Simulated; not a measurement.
Functionals compared on a Mg slab with (0001) or (111) faces (3 atoms a cell, 3 planes), at the in-plane lattice given, in the program (plane waves, PAW). The structure was relaxed with PBE; the other rows are single points on it. Cutoff 420 eV (500 eV for r2SCAN).

End structure:

```xyz
3
Lattice="3.2090 0.0000 0.0000 -1.6045 2.7791 0.0000 0.0000 0.0000 40.5000" Properties=species:S:1:pos:R:3 pbc="T T T"
Mg     0.0000     1.8527     7.9827
Mg     1.6045     0.9264    10.6050
Mg     0.0000     1.8527    13.2273
```

Slab: 3 atoms; k 12x12x1, smearing 0.1 eV, dipole-corrected; all atoms relaxed; held to the start's symmetry, so lower structures may exist; no spin, no spin-orbit, no U. These notes are the PBE run's.

```csv
functional,work function of the top face (eV),rough cost of the single point
PBE,3.77,–
r2SCAN,(withheld),very roughly 24 core-seconds
```

Fill in the missing entries.


- r2SCAN, work function of the top face (eV): 3.88

The program is a code for electronic structure.
